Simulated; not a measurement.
A structure of MnP-type NiSi (1 0 0) on wurtzite GaN (0 0 1) (film strained to the substrate, faces as cut) off equilibrium:

```
CELL_PARAMETERS angstrom
      5.57373     0.00089    -0.09981
      0.00008     3.21839     0.02860
     -0.49132    -0.81281    27.65361
ATOMIC_POSITIONS crystal
  Ga 0.29316 0.10920 0.02849
  Ga 0.67641 0.60730 0.02996
  Ga 0.57970 0.12527 0.12497
  Ga 0.07982 0.62471 0.12250
  N  0.24272 0.12060 0.09992
  N  0.74195 0.62106 0.10093
  N  0.59282 0.13820 0.19570
  N  0.09314 0.63791 0.19448
  Ga 0.26247 0.14223 0.21870
  Ga 0.76523 0.64231 0.21874
  Ga 0.61532 0.15933 0.31340
  Ga 0.11351 0.65942 0.31382
  N  0.27658 0.15519 0.29011
  N  0.77714 0.65513 0.28982
  N  0.62962 0.17189 0.38460
  N  0.12542 0.67213 0.38512
  Ga 0.30112 0.17611 0.40756
  Ga 0.79545 0.67624 0.40945
  Ga 0.65134 0.19222 0.50777
  Ga 0.15035 0.69171 0.49918
  N  0.31757 0.18806 0.47806
  N  0.80788 0.68802 0.48164
  N  0.63175 0.20228 0.58182
  N  0.21030 0.70240 0.56785
  Ni 0.22376 0.05885 0.74542
  Ni 0.11092 0.13183 0.65685
  Ni 0.74320 0.70679 0.61941
  Ni 0.59559 0.55048 0.74744
  Si 0.81307 0.02955 0.70669
  Si 0.31911 0.20620 0.59028
  Si 0.37476 0.62807 0.67817
  Si 0.98938 0.56463 0.77774
  Ni 0.24909 0.09104 0.93729
  Ni 0.10590 0.07551 0.83992
  Ni 0.73773 0.57359 0.84223
  Ni 0.62831 0.59127 0.93964
  Si 0.84939 0.08480 0.90399
  Si 0.49253 0.06603 0.80826
  Si 0.35123 0.58154 0.87759
  Si 0.01859 0.59718 0.97333
```

Calculation: PBE (plane waves to 420 eV, PAW). Spin–orbit coupling is left out; the runs are not spin-polarised. Its k-point mesh 5×8×1, Fermi–Dirac width 0.05 eV.

Q: What forces act on the atoms (eV/Å, in the order given), and what is the pressure?

A: 
| atom | Fx | Fy | Fz |
|---|---|---|---|
| Ga1 | 0.000 | 0.000 | 0.007 |
| Ga2 | 0.004 | 0.003 | 0.004 |
| Ga3 | 0.000 | 0.001 | -0.011 |
| Ga4 | 0.001 | 0.000 | 0.003 |
| N5 | 0.000 | 0.001 | -0.005 |
| N6 | -0.002 | -0.001 | 0.011 |
| N7 | -0.001 | 0.000 | 0.005 |
| N8 | 0.001 | 0.000 | 0.002 |
| Ga9 | -0.001 | 0.000 | -0.003 |
| Ga10 | 0.003 | -0.001 | 0.000 |
| Ga11 | 0.000 | -0.002 | 0.005 |
| Ga12 | 0.001 | -0.001 | 0.003 |
| N13 | 0.000 | 0.000 | -0.001 |
| N14 | 0.000 | 0.000 | -0.004 |
| N15 | 0.001 | -0.001 | -0.007 |
| N16 | 0.000 | -0.001 | -0.011 |
| Ga17 | -0.003 | -0.002 | 0.007 |
| Ga18 | 0.002 | -0.003 | 0.009 |
| Ga19 | -0.003 | -0.003 | 0.015 |
| Ga20 | 0.002 | 0.003 | 0.008 |
| N21 | -0.003 | -0.004 | -0.015 |
| N22 | -0.001 | -0.004 | -0.014 |
| N23 | 0.007 | 0.047 | -0.024 |
| N24 | -0.005 | -0.026 | 0.022 |
| Ni25 | -0.014 | -0.007 | -0.001 |
| Ni26 | -0.014 | -0.001 | 0.020 |
| Ni27 | -0.019 | -0.059 | 0.005 |
| Ni28 | -0.017 | -0.003 | -0.017 |
| Si29 | 0.027 | 0.013 | -0.014 |
| Si30 | 0.001 | 0.031 | 0.018 |
| Si31 | 0.040 | 0.017 | 0.011 |
| Si32 | 0.008 | 0.002 | -0.009 |
| Ni33 | -0.002 | 0.000 | -0.011 |
| Ni34 | 0.007 | 0.000 | 0.010 |
| Ni35 | 0.010 | -0.002 | 0.004 |
| Ni36 | -0.003 | 0.002 | -0.009 |
| Si37 | 0.014 | 0.000 | 0.010 |
| Si38 | -0.027 | -0.001 | -0.018 |
| Si39 | -0.019 | -0.001 | -0.010 |
| Si40 | 0.006 | 0.002 | 0.003 |

Pressure: -1.15 GPa.
